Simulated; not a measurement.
Reference: BaTiO$_{3}$ (P4mm), PBEsol, rigid bands (plane waves, PAW, scalar-relativistic); axes and stresses refer to this cell.

```xyz
5
Lattice="3.9553 0.0000 0.0000 0.0000 3.9553 0.0000 0.0000 0.0000 4.0446" Properties=species:S:1:pos:R:3 pbc="T T T"
Ba     1.9777     1.9777     2.3563
Ti     0.0000     0.0000     0.3956
O      0.0000     1.9777     0.2566
O      1.9777     0.0000     0.2566
O      0.0000     0.0000     2.2355
```

The Seebeck coefficient, n-type 1e19 cm⁻³ is -311 μV/K. The electron mass along x is 0.43 mₑ and the band gap is 1.85 eV.

Task: Change: functional PBE, cell relaxed with it. What happens to Seebeck coefficient, n-type 1e19 cm⁻³, electron mass along x, band gap?

Result: Seebeck coefficient, n-type 1e19 cm⁻³ rises in size to -328 μV/K; electron mass along x goes up to 0.48 mₑ; band gap moves little, to 1.84 eV.

Task: Change: functional r2SCAN on the same cell. What happens to Seebeck coefficient, n-type 1e19 cm⁻³, electron mass along x, band gap?

Result: Seebeck coefficient, n-type 1e19 cm⁻³ goes up in size to -323 μV/K; electron mass along x goes up to 0.47 mₑ; band gap increases to 2.26 eV.

Masses are for dilute carriers at 300 K, harmonic means over directions unless an axis is named. Seebeck coefficients are for the stated density at 300 K, with one relaxation time for all states and whether or not that doping can be reached. Spin-orbit coupling is left out unless a row names it.
